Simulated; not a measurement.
The starting structures come from a database of crystals and need not be the phases stable at ambient conditions.

Input:

```yaml
crystal:
  lattice:
    - [-2.84462, 2.84462, 5.43532]
    - [2.84462, -2.84462, 5.43532]
    - [2.84462, 2.84462, -5.43532]
  atoms:
    - { symbol: Sr, position: [0.75000, 0.75000, 0.00000] }
    - { symbol: Sr, position: [0.25000, 0.25000, 0.00000] }
    - { symbol: Cr, position: [0.00000, 0.50000, 0.50000] }
    - { symbol: Cr, position: [0.50000, 0.00000, 0.50000] }
    - { symbol: F, position: [0.45048, 0.95048, 0.14894] }
    - { symbol: F, position: [0.54952, 0.04952, 0.85106] }
    - { symbol: F, position: [0.95048, 0.80154, 0.50000] }
    - { symbol: F, position: [0.04952, 0.19846, 0.50000] }
    - { symbol: F, position: [0.80154, 0.30154, 0.85106] }
    - { symbol: F, position: [0.19846, 0.69846, 0.14894] }
    - { symbol: F, position: [0.30154, 0.45048, 0.50000] }
    - { symbol: F, position: [0.69846, 0.54952, 0.50000] }
```

Space group of this cell: I4/mcm. The cell is taken as given.

Signs of the converged moments (0: under 0.4 μB), in the order of the atoms: 0 0 + + 0 0 0 0 0 0 0 0.

Imposed collinear ferromagnetic reference state. Couplings at constrained moments on a 6×6×6 mesh, U_eff Cr 3.70 eV. Fermi-Dirac width 0.05 eV. Tables hold the largest couplings alone. The upper empty bands move the couplings and the mean-field temperature by roughly two thirds, so both are rough estimates, not converged values.

The couplings belong to E = −Σ(i≠j) J_ij e_i·e_j (unit vectors, each pair twice).

Problem. Compute, with PBEsol+U run with an electronic-structure code, the site moments and the largest exchange couplings.

Solution. Moments (μB, in spheres of 0.41 times each site's shortest bond): Cr3 3.04, Cr4 3.04.

```json
[
 {"site": "Cr3", "partner": "Cr4", "distance (Å)": "4.02", "neighbours": "4", "J (meV)": "0.61"}
]
```

Problem. What do the couplings say of this order and of its ordering temperature?

Solution. The imposed order is stable against small rotations, though it was not shown to be the lowest; its couplings give 9.1 K (Tyablikov) and 19 K (mean field) for classical moments.
